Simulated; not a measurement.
**Response to strain in BaAg2GeS4**

Consider BaAg2GeS4 (space group I-42m, No. 121; a = 6.846 Å, c = 8.279 Å). Axes: x, y, z lie along a, b, c of the conventional cell.

Strains are applied to the cell and any free atomic positions relax.

Level of theory: DFT with PBE, PAW potentials and a 420 eV plane-wave cutoff, no spin-orbit coupling.

```tsv
case	band gap	hole mass	width of the top valence band	smallest direct gap	electron mass
base	0.55 eV	0.84 mₑ along k, 0.49 mₑ across (at M)	1.29 eV	1.22 eV	0.27 mₑ along c, 0.18 mₑ across (at Γ)
uniaxial strain ε_zz = +0.75 %	0.57 eV	0.83 mₑ along k, 0.51 mₑ across (at M)	1.25 eV	1.25 eV	0.26 mₑ along z, 0.18 mₑ across (at Γ)
uniaxial strain ε_zz = +1.50 %	0.59 eV	0.82 mₑ along k, 0.53 mₑ across (at M)	1.22 eV	1.29 eV	0.26 mₑ along z, 0.18 mₑ across (at Γ)
uniaxial strain ε_zz = +2.25 %	0.61 eV	0.81 mₑ along k, 0.55 mₑ across (at M)	1.18 eV	1.33 eV	0.25 mₑ along z, 0.18 mₑ across (at Γ)
uniaxial strain ε_zz = +3.00 %	0.63 eV	0.80 mₑ along k, 0.57 mₑ across (at M)	1.15 eV	1.37 eV	0.25 mₑ along z, 0.18 mₑ across (at Γ)
```

Effective masses come from finite differences of ±0.01 Å⁻¹. Along k means along the line from Γ to the band edge. Gaps are Kohn–Sham eigenvalue differences; semilocal functionals usually give less than the measured gap. Stability against distortions was not tested.
